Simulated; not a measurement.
Start of a relaxation of PbI2 on PbI2 on PbI2 (PbI2 octahedral (1T); facing atoms over hollows or bridges):

```
CELL_PARAMETERS angstrom
      4.55003     0.00000     0.00000
     -2.27502     3.94044     0.00000
      0.00000     0.00000    35.42000
ATOMIC_POSITIONS crystal
  I  0.66667 0.33333 0.25409
  Pb 0.00000 0.00000 0.30689
  I  0.33333 0.66667 0.35968
  I  0.66667 0.33333 0.44720
  Pb 0.00000 0.00000 0.50000
  I  0.33333 0.66667 0.55280
  I  0.66667 0.33333 0.64032
  Pb 0.00000 0.00000 0.69311
  I  0.33333 0.66667 0.74591
```

These are PBE+D3(BJ) (plane waves to 420 eV, PAW) values and carry that method's errors. Spin–orbit coupling is left out. Its k-point mesh 9×9×1, Fermi–Dirac width 0.01 eV. A dipole correction is on.

Held fixed: the whole cell; free forces relaxed under 0.012 eV/Å.

What does it relax into, and how much energy is released?

The energy falls by 0.014 eV, and the end has space group P-3m1, which the start had and the run cannot lower; the largest move of an atom within the cell is 0.194 Å (I1).

```
CELL_PARAMETERS angstrom
      4.55003     0.00000     0.00000
     -2.27502     3.94044     0.00000
      0.00000     0.00000    35.42000
ATOMIC_POSITIONS crystal
  I  0.66667 0.33333 0.24861
  Pb 0.00000 0.00000 0.30234
  I  0.33333 0.66667 0.35590
  I  0.66667 0.33333 0.44651
  Pb 0.00000 0.00000 0.50000
  I  0.33333 0.66667 0.55350
  I  0.66667 0.33333 0.64410
  Pb 0.00000 0.00000 0.69766
  I  0.33333 0.66667 0.75139
```
